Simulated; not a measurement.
Starting structure for Au on the 1x1 (100) surface of rock-salt MgO (cut with top plane Mg + O), one in a 2x2 cell, started at the site 'top O'.

Host crystal: rock-salt MgO, with a band gap (PBE, scalar-relativistic without spin-orbit coupling).

```xyz
33
Lattice="6.0155 0.0000 0.0000 0.0000 6.0155 0.0000 0.0000 0.0000 25.5000" Properties=species:S:1:pos:R:3 pbc="T T T"
Mg     1.5039     1.5039     9.5840
Mg     1.5039     4.5116     9.5840
Mg     4.5116     1.5039     9.5840
Mg     4.5116     4.5116     9.5840
O      0.0000     0.0000     9.5346
O      0.0000     3.0078     9.5346
O      3.0078     0.0000     9.5346
O      3.0078     3.0078     9.5346
Mg     0.0000     0.0000    11.6812
Mg     0.0000     3.0078    11.6812
Mg     3.0078     0.0000    11.6812
Mg     3.0078     3.0078    11.6812
O      1.5039     1.5039    11.6908
O      1.5039     4.5116    11.6908
O      4.5116     1.5039    11.6908
O      4.5116     4.5116    11.6908
Mg     1.5039     1.5039    13.8188
Mg     1.5039     4.5116    13.8188
Mg     4.5116     1.5039    13.8188
Mg     4.5116     4.5116    13.8188
O      0.0000     0.0000    13.8092
O      0.0000     3.0078    13.8092
O      3.0078     0.0000    13.8092
O      3.0078     3.0078    13.8092
Mg     0.0000     0.0000    15.9160
Mg     0.0000     3.0078    15.9160
Mg     3.0078     0.0000    15.9160
Mg     3.0078     3.0078    15.9160
O      1.5039     1.5039    15.9654
O      1.5039     4.5116    15.9654
O      4.5116     1.5039    15.9654
O      4.5116     4.5116    15.9654
Au     1.5039     1.5039    18.0454
```

Computed with PBE (plane waves to 420 eV, PAW).

Model: 33-atom slab, 6.4 Å thick at the start under the adsorbate (thin: gaps and levels are the slab's own), 3x3x1 mesh, Fermi-Dirac 0.01 eV, dipole correction, 16 atoms held, the rest relaxed; start symmetry kept, larger cells not searched; spin-polarised, no spin-orbit, no U, no dispersion correction. Held atoms (counted from 1): 1, 2, 3, 4, 5, 6, 7, 8, 9, 10, 11, 12, 13, 14, 15, 16.

Problem. Which atoms move most when this structure relaxes, how far, and what energy is gained?

Solution. the energy falls by 0.27 eV. The run ends with a moment of 1.0 μB a cell. At the end Au still sits on top of one O, 2.29 Å away; the nearest Mg are farther off, at 3.13 Å. In PBE it is, or lies within 0.03 eV of, the lowest of the starts that converged. Moves over a fifth of the largest (Å, atoms counted from 1):

```
atom     Δx     Δy    Δz
----  -----  -----  ----
Au33   0.00   0.00  0.18
Mg25  -0.02  -0.02  0.03
Mg26  -0.02   0.02  0.03
Mg27   0.02  -0.02  0.03
Mg28   0.02   0.02  0.03
```

Path of the relaxation:

```json
[
 {"step": "1", "E − E_final (eV)": "0.267"},
 {"step": "2", "E − E_final (eV)": "0.030"},
 {"step": "3", "E − E_final (eV)": "0.001"},
 {"step": "4", "E − E_final (eV)": "0.000"}
]
```
